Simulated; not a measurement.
By PBEsol, the system below comes out a metal.

A figure of merit of an interconnect metal is its ballistic conductance per area.

Here is the system:

```xyz
2
Lattice="2.8840 0.0000 0.0000 0.0000 4.0786 0.0000 1.4420 2.0393 1.4420" Properties=species:S:1:pos:R:3 pbc="T T T"
V      0.0000     2.0393     0.0000
N      0.0000     0.0000     0.0000
```

The cell was relaxed by PBE-D3(BJ); by PBEsol it stands under a pressure of -1.4 GPa.

Signs of the converged moments (0: under 0.4 μB), in the order of the atoms: 0 0.

The current flows along the normal of the first two printed cell vectors, the (110) plane of the conventional cell. No spin-orbit coupling; the value is a mean over 0.1 eV about the Fermi level. The run is spin-polarised; it started with a moment on V and converged to a non-magnetic state.

**Question.** Compute, with PBEsol, the ballistic conductance per area.

**Answer.** 1.9 × 10¹⁵ S/m² for both spins.
